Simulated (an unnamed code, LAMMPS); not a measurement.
**Σ221 (11 10 0) [001] symmetric tilt, annealed from start 1, in Si (diamond structure)**

Cell 81.32 × 16.41 × 26.00 Å, Si1680, 1680 atoms. Prepared with modified Tersoff potential of Kumagai et al. (Si.tersoff.mod) run with LAMMPS: 40 ps at 1250 K, cooling over 40 ps and minimisation with the cell free along the normal, at the potential's lattice parameter; then scaled to the PBE one. 

That structure was relaxed on with PBE, support functions at accuracy medium on the grid of 420 eV in the unnamed code. Basis: localised support functions (accuracy medium) on a full density matrix. k-points: zone centre alone; occupations: Fermi-Dirac, 0.020 eV; spin polarisation not allowed. Spin-orbit coupling is left out.

Question: What does DFT change in the classical structure?

Answer: The energy falls by 3.9 meV an atom over 13 steps; atoms move by 0.094 Å root mean square, 0.96 Å at most.
```
quantity                                                     classical minimum  after DFT steps
-----------------------------------------------------------  -----------------  ---------------
3-fold atoms (%)                                                           0.1              1.1
4-fold atoms (%)                                                          97.9             98.5
5-fold atoms (%)                                                           2.1              0.5
spread of bond angles (°)                                                  7.5              6.5
PBE energy over the crystal (eV/atom)                                    0.064            0.060
```
